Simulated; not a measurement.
Start of a relaxation of wurtzite ZnO, (11-20) cell, strained to SiC (held in plane at the lattice of SiC):

```xyz
8
Lattice="5.3553 0.0000 0.0000 0.0000 5.0742 0.0000 0.0000 0.0000 3.4142" Properties=species:S:1:pos:R:3 pbc="T T T"
Zn     0.0000     0.0000     0.0000
O      0.0000     1.9079     0.0000
Zn     3.5702     2.5371     0.0000
O      3.5702     4.4450     0.0000
Zn     2.6777     0.0000     1.7071
O      2.6777     1.9079     1.7071
Zn     0.8926     2.5371     1.7071
O      0.8926     4.4450     1.7071
```

Computed with PBE (plane waves to 420 eV, PAW). Spin–orbit coupling is left out. Its k-point mesh 6×6×9, Fermi–Dirac width 0.01 eV.

Held fixed: cell quantities a, b, angles; free forces relaxed under 0.01 eV/Å.

Problem. What does it relax into, and how much energy is released?

Solution. The energy falls by 0.252 eV, and the end has space group Cmc2_1, which the start had and the run cannot lower.

```xyz
8
Lattice="5.3553 0.0000 0.0000 0.0000 5.0742 0.0000 0.0000 0.0000 3.4700" Properties=species:S:1:pos:R:3 pbc="T T T"
Zn     0.0339    -0.0389     0.0000
O      0.0843     1.9468     0.0000
Zn     3.5364     2.4982     0.0000
O      3.4860     4.4839     0.0000
Zn     2.7115    -0.0389     1.7350
O      2.7620     1.9468     1.7350
Zn     0.8587     2.4982     1.7350
O      0.8083     4.4839     1.7350
```
